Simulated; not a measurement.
A structure of (Ti,Si)O2 alloy cell TiO8Si3 (monoclinic (baddeleyite) start) off equilibrium:

```
CELL_PARAMETERS angstrom
      9.31900     0.00000    -0.79247
      0.00000     4.22867     0.00000
      0.40951     0.00000     5.14370
ATOMIC_POSITIONS crystal
  Ti 0.12559 0.49741 0.67990
  Si 0.62509 0.49928 0.65251
  Si 0.38539 0.49471 0.34762
  Si 0.86473 0.50689 0.35069
  Si 0.38539 0.00529 0.84762
  Si 0.86473 0.99311 0.85069
  Ti 0.12559 0.00259 0.17990
  Si 0.62509 0.00072 0.15251
  O  0.02405 0.20777 0.87674
  O  0.54462 0.22863 0.88009
  O  0.46496 0.78016 0.12019
  O  0.94636 0.74894 0.11037
  O  0.46496 0.71984 0.62019
  O  0.94636 0.75105 0.61037
  O  0.02405 0.29222 0.37674
  O  0.54462 0.27136 0.38009
  O  0.22550 0.79397 0.87332
  O  0.70529 0.77097 0.88118
  O  0.30353 0.25349 0.10505
  O  0.78490 0.22076 0.12234
  O  0.30353 0.24651 0.60505
  O  0.78490 0.27923 0.62234
  O  0.22550 0.70603 0.37332
  O  0.70529 0.72903 0.38118
```

The numbers are results of PBE (plane waves to 420 eV, PAW), not measurements. No spin–orbit coupling; the runs are not spin-polarised. Its k-point mesh 2×4×4, Fermi–Dirac width 0.01 eV.

Q: What forces act on the atoms (eV/Å, in the order given), and what is the pressure?

A: 
```csv
atom,Fx,Fy,Fz
Ti1,0.011,0.073,0.047
Si2,0.049,0.032,0.095
Si3,-0.081,-0.087,-0.008
Si4,0.016,0.068,-0.007
Si5,-0.081,0.087,-0.008
Si6,0.016,-0.068,-0.007
Ti7,0.011,-0.073,0.047
Si8,0.049,-0.032,0.095
O9,0.090,0.146,0.037
O10,-0.045,0.011,-0.021
O11,-0.019,-0.004,-0.034
O12,0.190,0.194,-0.096
O13,-0.019,0.004,-0.034
O14,0.190,-0.194,-0.096
O15,0.090,-0.146,0.037
O16,-0.045,-0.011,-0.021
O17,-0.079,-0.158,0.079
O18,0.012,-0.015,-0.027
O19,-0.149,-0.202,-0.016
O20,0.006,0.004,-0.049
O21,-0.149,0.202,-0.016
O22,0.006,-0.004,-0.049
O23,-0.079,0.158,0.079
O24,0.012,0.015,-0.027
```

Pressure: -0.36 GPa.
